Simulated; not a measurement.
Consider a 12-atom supercell of Na in the bcc (W type) structure (space group Im-3m, No. 229; a = 4.197 Å) at its relaxed geometry.

Calculations: PBE, scalar-relativistic without spin-orbit coupling.

Before the change:

| Item | Value |
|---|---|
| Pressure | 0.0 GPa |

Modification: one H atom is added in an open site, starting 2.21 Å from the nearest host atom, atoms relaxed at fixed cell, starting from a slightly rattled geometry.

Predict the new final site of the added atom.

The final site of the added atom comes out as 4 Na at 2.24–2.25 Å.

How does this affect the largest displacement of a host atom from its site in the perfect cell?

The largest displacement of a host atom from its site in the perfect cell amounts to 0.23 Å.

Predict the new pressure.

The pressure is still 0.0 GPa.

In so small a cell the defect repeats every few ångströms: this is an ordered compound, not a dilute defect. All final runs are without spin polarisation. The defect cell is not spin-polarised.
